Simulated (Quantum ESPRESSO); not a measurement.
# Worked example: self-consistent single point of MgTi2 (Amm2, 6 atoms in the cell) in Quantum ESPRESSO

Level of theory: LDA (PZ), GBRV 1.5 ultrasoft (LDA) pseudopotentials (plane waves; Quantum ESPRESSO).

The input file:

```fortran
&CONTROL
 calculation = 'scf',
 outdir = './tmp/',
 pseudo_dir = './',
 tprnfor = .true.,
 tstress = .true.,
/
&SYSTEM
 ibrav = 0,
 nat = 6,
 ntyp = 3,
 ecutwfc = 50,
 ecutrho = 400,
 occupations = 'smearing',
 smearing = 'mp',
 degauss = 0.0099958,
 nspin = 2,
 starting_magnetization(3) = 0.083,
/
&ELECTRONS
 conv_thr = 1.0d-10,
 mixing_beta = 0.3,
/
ATOMIC_SPECIES
Mg    24.3050  mg_lda_v1.4.uspp.F.UPF
Ti1   47.8670  ti_lda_v1.4.uspp.F.UPF
Ti2   47.8670  ti_lda_v1.4.uspp.F.UPF
ATOMIC_POSITIONS {alat}
Mg    0.50000000    0.00000000    2.77243193
Mg    0.50000000    0.00000000    0.69250113
Ti1   0.00000000    0.00000000    0.00837151
Ti1   0.00000000    0.00000000    2.06219192
Ti2   0.00000000    0.00000000    1.04208162
Ti1   0.50000000    0.00000000    1.72129415
K_POINTS {automatic}
4 7 7  0 0 0
CELL_PARAMETERS {angstrom}
   4.97953000     0.00000000     0.00000000
   0.00000000     1.43966000     7.74836000
   0.00000000    -1.43966000     7.74836000
```

Log, with long lists cut:

```
     Message from routine setup:
     using ibrav=0 with symmetry is DISCOURAGED, use correct ibrav instead
     G-vector sticks info
     --------------------
     sticks:   dense  smooth     PW     G-vecs:    dense   smooth      PW
     Sum        4457    2233    735               101299    35835    6727

     bravais-lattice index     =            0
     lattice parameter (alat)  =       9.4099  a.u.
     unit-cell volume          =     749.6951 (a.u.)^3
     number of atoms/cell      =            6
     number of atomic types    =            3
     number of electrons       =        68.00
     number of Kohn-Sham states=           41
     kinetic-energy cutoff     =      50.0000  Ry
     charge density cutoff     =     400.0000  Ry
     scf convergence threshold =      1.0E-10
     mixing beta               =       0.3000
     number of iterations used =            8  plain     mixing
     Exchange-correlation=  SLA  PZ   NOGX NOGC
                           (   1   1   0   0   0   0   0)

     crystal axes: (cart. coord. in units of alat)
               a(1) = (   1.000000   0.000000   0.000000 )
               a(2) = (   0.000000   0.289116   1.556042 )
               a(3) = (   0.000000  -0.289116   1.556042 )

     reciprocal axes: (cart. coord. in units 2 pi/alat)
               b(1) = (  1.000000  0.000000 -0.000000 )
               b(2) = ( -0.000000  1.729412  0.321328 )
               b(3) = (  0.000000 -1.729412  0.321328 )

     ./mg_lda_v1.4.uspp.F.UPF
     Pseudo is Ultrasoft, Zval = 10.0
     Using radial grid of  821 points,  7 beta functions with:
     Q(r) pseudized with  8 coefficients,  rinner =    1.200   1.200   1.200
                                                       1.200   1.200

     ./ti_lda_v1.4.uspp.F.UPF
     Pseudo is Ultrasoft + core correction, Zval = 12.0
     Using radial grid of  851 points,  6 beta functions with:
   [... lines left out ...]

   Cartesian axes

     site n.     atom                  positions (alat units)
         1        Mg     tau(   1) = (   0.5000000   0.0000000   2.7724319  )
         2        Mg     tau(   2) = (   0.5000000   0.0000000   0.6925011  )
         3        Ti1    tau(   3) = (   0.0000000   0.0000000   0.0083715  )
         4        Ti1    tau(   4) = (   0.0000000   0.0000000   2.0621919  )
         5        Ti2    tau(   5) = (   0.0000000   0.0000000   1.0420816  )
         6        Ti1    tau(   6) = (   0.5000000   0.0000000   1.7212942  )

     number of k points=    48  Methfessel-Paxton smearing, width (Ry)=  0.0100
                       cart. coord. in units 2pi/alat
        k(    1) = (   0.0000000   0.0000000   0.0000000), wk =   0.0051020
        k(    2) = (   0.0000000  -0.2470588   0.0459040), wk =   0.0204082
        k(    3) = (   0.0000000  -0.4941177   0.0918080), wk =   0.0204082
   [... 45 lines left out ...]

     Dense  grid:   101299 G-vectors     FFT dimensions: (  60,  96,  96)

     Smooth grid:    35835 G-vectors     FFT dimensions: (  45,  72,  72)

     Initial potential from superposition of free atoms

     starting charge      63.3994, renormalised to      68.0000

     negative rho (up, down):  1.910E-03 1.831E-03
     Self-consistent Calculation

     iteration #  1     ecut=    50.00 Ry     beta= 0.30
     Davidson diagonalization with overlap
     ethr =  1.00E-02,  avg # of iterations =  4.1

     negative rho (up, down):  1.683E-03 1.657E-03

     total energy              =    -723.12311066 Ry
     estimated scf accuracy    <      12.16112803 Ry

     total magnetization       =     0.22 Bohr mag/cell
     absolute magnetization    =     0.31 Bohr mag/cell

     iteration #  2     ecut=    50.00 Ry     beta= 0.30
     Davidson diagonalization with overlap
     ethr =  1.00E-02,  avg # of iterations =  6.5

     negative rho (up, down):  1.421E-03 1.405E-03

     total energy              =    -723.92971097 Ry
     estimated scf accuracy    <      77.77104509 Ry

     total magnetization       =     0.09 Bohr mag/cell
     absolute magnetization    =     0.12 Bohr mag/cell

     iteration #  3     ecut=    50.00 Ry     beta= 0.30
     Davidson diagonalization with overlap
     ethr =  1.00E-02,  avg # of iterations =  3.3

   [... lines left out ...]

     iteration # 30     ecut=    50.00 Ry     beta= 0.30
     Davidson diagonalization with overlap
     ethr =  1.67E-12,  avg # of iterations =  3.4

     negative rho (up, down):  8.540E-04 8.540E-04

     total energy              =    -726.98644515 Ry
     estimated scf accuracy    <          1.2E-10 Ry

     total magnetization       =    -0.00 Bohr mag/cell
     absolute magnetization    =     0.00 Bohr mag/cell

     iteration # 31     ecut=    50.00 Ry     beta= 0.30
     Davidson diagonalization with overlap
     ethr =  1.82E-13,  avg # of iterations =  5.1

     negative rho (up, down):  8.540E-04 8.540E-04

     Magnetic moment per site  (integrated on atomic sphere of radius R)
     atom   1 (R=0.239)  charge=  8.9852  magn= -0.0000
     atom   2 (R=0.239)  charge=  8.9529  magn= -0.0000
     atom   3 (R=0.237)  charge= 10.4568  magn= -0.0000
     atom   4 (R=0.237)  charge= 10.4302  magn= -0.0000
     atom   5 (R=0.239)  charge= 10.4337  magn= -0.0000
     atom   6 (R=0.237)  charge= 10.4305  magn=  0.0001
     End of self-consistent calculation

 ------ SPIN UP ------------

          k = 0.0000 0.0000 0.0000 (  4451 PWs)   bands (ev):

   -64.0732 -63.9714 -46.0266 -45.9899 -45.9515 -45.8837 -31.5191 -31.5129
   -31.4982 -31.4163 -31.4109 -31.3991 -22.7221 -22.6508 -22.6328 -22.6228
   -22.5586 -22.5267 -22.3596 -22.3477 -22.2889 -22.2881 -22.2719 -22.2158
     3.7059   6.1860   6.3248   7.9151   8.7809   8.8612   9.2544   9.3112
     9.6487   9.8071  10.3651  10.9702  11.0500  11.2365  11.3907  11.5248
    11.8558

          k = 0.0000-0.2471 0.0459 (  4474 PWs)   bands (ev):

   -64.0724 -63.9706 -46.0156 -45.9801 -45.9428 -45.8776 -31.5233 -31.5179
   -31.4971 -31.4212 -31.4154 -31.3981 -22.6983 -22.6562 -22.6147 -22.6121
   -22.5541 -22.5164 -22.4250 -22.4105 -22.3620 -22.2987 -22.2934 -22.2797
     4.1205   6.2918   6.9221   8.3001   8.8794   9.1778   9.3409   9.6487
     9.6507   9.6986  10.1218  10.8699  11.0420  11.1090  11.2876  11.3805
    11.6800

   [... 46 blocks of this kind left out ...]

 ------ SPIN DOWN ----------

          k = 0.0000 0.0000 0.0000 (  4451 PWs)   bands (ev):

   -64.0732 -63.9714 -46.0267 -45.9898 -45.9515 -45.8837 -31.5191 -31.5129
   -31.4982 -31.4163 -31.4109 -31.3991 -22.7220 -22.6508 -22.6329 -22.6229
   -22.5585 -22.5267 -22.3596 -22.3477 -22.2889 -22.2880 -22.2719 -22.2158
     3.7059   6.1860   6.3248   7.9151   8.7809   8.8612   9.2544   9.3112
     9.6487   9.8071  10.3651  10.9702  11.0500  11.2365  11.3906  11.5248
    11.8558

          k = 0.0000-0.2471 0.0459 (  4474 PWs)   bands (ev):

   -64.0724 -63.9706 -46.0157 -45.9801 -45.9428 -45.8777 -31.5233 -31.5179
   -31.4971 -31.4212 -31.4154 -31.3981 -22.6983 -22.6562 -22.6147 -22.6122
   -22.5540 -22.5164 -22.4250 -22.4105 -22.3620 -22.2987 -22.2934 -22.2797
     4.1205   6.2918   6.9221   8.3001   8.8794   9.1778   9.3409   9.6487
     9.6507   9.6986  10.1218  10.8700  11.0420  11.1090  11.2877  11.3805
    11.6800

   [... 46 blocks of this kind left out ...]

     the Fermi energy is    10.1138 ev

!    total energy              =    -726.98644515 Ry
     estimated scf accuracy    <          6.3E-11 Ry
   [... lines left out ...]
     one-electron contribution =    -375.29772124 Ry
     hartree contribution      =     197.67676300 Ry
     xc contribution           =    -104.17407090 Ry
     ewald contribution        =    -445.19109192 Ry

     total magnetization       =    -0.00 Bohr mag/cell
     absolute magnetization    =     0.00 Bohr mag/cell

     convergence has been achieved in  31 iterations

     negative rho (up, down):  8.540E-04 8.540E-04

     Forces acting on atoms (cartesian axes, Ry/au):

     atom    1 type  1   force =     0.00000000    0.00000000    0.00191503
     atom    2 type  1   force =     0.00000000    0.00000000   -0.00045646
     atom    3 type  2   force =     0.00000000    0.00000000    0.00569485
     atom    4 type  2   force =     0.00000000    0.00000000   -0.00859525
     atom    5 type  3   force =     0.00000000    0.00000000    0.00140429
     atom    6 type  2   force =     0.00000000    0.00000000    0.00003753

     Total force =     0.010591     Total SCF correction =     0.000019

     negative rho (up, down):  8.540E-04 8.540E-04
          total   stress  (Ry/bohr**3)                   (kbar)     P=      -62.13
  -0.00036949   0.00000000   0.00000000          -54.35        0.00        0.00
   0.00000000  -0.00049705   0.00000000            0.00      -73.12        0.00
   0.00000000   0.00000000  -0.00040061            0.00        0.00      -58.93

   JOB DONE.
```

The run converged in 31 iterations.

The starting cell comes from a database of computed structures (which also holds hypothetical and non-ambient phases and stackings), without a prior relaxation at this level. The starting moments vanished: the run ended non-magnetic. With a pressure of about -6 GPa the cell is away from its equilibrium volume at this level.

Cost on one core of a shared machine: roughly 40 min.
